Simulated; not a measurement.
Take ZrSe₂ in the CdI2 type structure (space group P-3m1, No. 164; a = 3.735 Å, c = 6.032 Å; layered, stacked along the Cartesian z axis) as the base. Axes: x lies along a and z along c of the hexagonal cell.

Calculations: DFT with PBE-D3(BJ), PAW potentials and a 420 eV plane-wave cutoff, scalar-relativistic without spin-orbit coupling.

Base values:

| Property | Value |
|---|---|
| Pressure | 0.0 GPa |
| Band gap | zero |
| Shortest interatomic distance | 2.684 Å |

It is then changed as follows: uniaxial strain ε_xx = +1.00 %, all other strain components held at zero; the atoms relax in the strained cell.

Question: What does the calculation give for the energy relative to the base, pressure, band gap and shortest interatomic distance after the change?

Answer: The energy goes up by 0.8 meV/atom; the pressure (mean of the normal stresses, compression positive) goes from zero to -0.5 GPa; the band gap stays zero; the shortest interatomic distance hardly moves (2.684 Å against 2.683 Å).

No phonon test of stability was made. The final runs are not spin-polarised. Gaps under 0.05 eV, about the width of the smearing, are given as zero. The zero or small gap of ZrSe2 can change with the level of theory.
